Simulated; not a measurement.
System: interstitial O in Li2ZrO3 (C2/c) (charge state -2). All values below come from PBE, PAW (plane waves to 420 eV).

Cell of 96 host sites held at the relaxed PBE lattice; the Γ point alone; Fermi-Dirac width 0.01 eV, spin-restricted; finite-size errors left in. Energies are static. The charge state is imposed; whether it is stable for some Fermi level was not computed. Sites that were not tried may lie lower. The start lies 0.12 eV above the lowest site run (PBE).

One image of a converged migration path:

```xyz
97
Lattice="10.9074 0.0000 -0.0764 0.0000 9.0748 0.0000 -4.1457 0.0000 10.0888" Properties=species:S:1:pos:R:3 pbc="T T T"
Li     2.2000     6.8765     1.2360
Li     0.1071     6.7616     6.2494
Li     7.7295     6.8265     1.2513
Li     5.4760     6.8967     6.2391
Li     1.4182     1.9093     3.8362
Li    -0.8804     2.2396     8.8909
Li     6.8288     2.2189     3.7284
Li     4.5461     2.2166     8.7922
Li     2.4120     0.6747     1.1460
Li    -0.1295     0.3705     6.5807
Li     7.6243     0.7130     1.2945
Li     5.4796     0.7044     6.3640
Li     1.2718     8.3254     3.6413
Li    -1.0067     8.3200     8.8784
Li     6.9301     8.3874     3.5341
Li     4.3784     8.4432     8.8963
Zr     2.2191     3.7400     1.2810
Zr     0.0734     3.4230     6.1740
Zr     7.7458     3.6648     1.2057
Zr     5.4873     3.7684     6.2752
Zr     1.1272     5.3660     3.8082
Zr    -0.8839     5.2922     8.7212
Zr     6.5821     5.3130     3.7052
Zr     4.4974     5.4417     8.7888
O      1.3914     2.2743    -0.0026
O     -1.4838     2.7564     4.9441
O      6.9284     2.2287    -0.0383
O      4.6486     2.2852     5.0386
O      0.3820     6.8596     2.4930
O     -1.8017     6.7821     7.5712
O      5.8325     6.7545     2.3973
O      3.6762     6.8612     7.5146
O      2.3872     0.4237     4.6274
O      0.0789     0.6669    10.0003
O      7.6333     0.6463     4.8698
O      5.5609     0.7075     9.9407
O      1.2267     8.4074     0.0662
O     -0.9171     8.3361     5.1685
O      6.7303     8.4115    -0.0370
O      4.6890     8.3811     5.1327
O      0.1965     0.7343     2.6228
O     -1.8927     0.6332     7.6370
O      5.7873     0.6318     2.4700
O      3.4967     0.7873     7.5068
O      3.3280     8.3332     2.3367
O      1.1541     8.4052     7.4849
O      8.6823     8.3984     2.4345
O      6.5561     8.4034     7.4398
Li    -0.4885     2.3247     1.3344
Li    -2.7502     2.4779     6.3102
Li     4.9292     2.4212     1.2568
Li     2.8319     2.3585     6.1557
Li    -1.6004     6.7878     3.8012
Li    -3.5884     6.7214     8.8159
Li     3.8917     6.6782     3.6610
Li     1.7265     6.8125     8.6682
Li    -0.4024     5.2729     1.1575
Li    -2.3872     5.1427     6.0935
Li     5.1231     5.2005     1.0542
Li     2.6003     5.2695     6.3936
Li    -1.4310     3.9866     3.5993
Li    -3.7272     3.8882     8.8902
Li     3.7067     3.8525     3.8863
Li     1.8965     3.9402     8.6965
Zr    -0.5558     8.3177     1.3230
Zr    -2.6933     8.2111     6.2732
Zr     5.0110     8.1882     1.1339
Zr     2.8363     8.2975     6.2036
Zr    -1.3458     0.9868     4.0286
Zr    -3.6115     0.8318     8.8360
Zr     4.1205     0.7639     3.7020
Zr     1.7968     0.9150     8.7730
O      4.1381     6.7975    -0.1164
O      1.9640     6.8052     5.0505
O      9.4999     6.8444    -0.0153
O      7.5064     6.7561     4.9154
O      3.1382     2.2543     2.4793
O      0.8747     2.4839     7.9341
O      8.5745     2.2226     2.3839
O      6.3828     2.2903     7.5118
O     -0.5726     5.2565     4.9604
O     -2.6504     5.2276    10.0169
O      4.8416     5.2609     4.8887
O      2.8002     5.2162     9.9892
O      3.9286     3.9009     0.1133
O      1.9093     3.9184     5.0972
O      9.4339     3.8992    -0.0256
O      7.1495     3.8808     5.0915
O      2.8715     5.2313     2.6098
O      0.8219     5.2609     7.5674
O      8.3551     5.2258     2.5289
O      6.1999     5.2598     7.5957
O      0.4335     3.8936     2.4224
O     -1.6209     3.8095     7.4900
O      5.9897     3.7955     2.3668
O      3.7623     3.9143     7.4801
O      0.5395     1.6264     5.4958
```
Cell charge -2.

### Question
Which atoms (counted from 1) feel the largest forces?

### Answer

```json
[
 {"atom": "97", "element": "O", "Fx": "-0.54", "Fy": "-0.12", "Fz (eV/Å)": "-0.42"},
 {"atom": "26", "element": "O", "Fx": "-0.27", "Fy": "0.24", "Fz (eV/Å)": "-0.04"},
 {"atom": "69", "element": "Zr", "Fx": "0.25", "Fy": "0.13", "Fz (eV/Å)": "0.21"}
]
```
